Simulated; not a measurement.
Base system: CdTe in the rock salt structure (space group Fm-3m, No. 225; a = 6.1252 Å).

(Cell as relaxed with PBE.)

Levels (PAW): PBE (420 eV, no spin-orbit coupling); PBEsol (420 eV, no SOC).

Each level relaxes its own structure.

```tsv
quantity	PBE	PBEsol
volume per atom	28.73 Å³	…
lattice parameter a	612.5 pm	…
band gap	zero	…
```

**Question.** Predict the PBEsol column.

**Answer.** 
- volume per atom, PBEsol: 26.99 Å³
- lattice parameter a, PBEsol: 599.9 pm
- band gap, PBEsol: zero

PBE's volume per atom lies 1.74 Å³ above PBEsol's (6.4 %); PBE's lattice parameter a lies 12.6 pm above PBEsol's (2.1 %); the two agree on the band gap. Neither level is exact; PBEsol is the comparison here, not a measurement.

Stability against distortions was not tested. All final runs are without spin polarisation. This is not the structure that CdTe has at room temperature and ambient pressure.
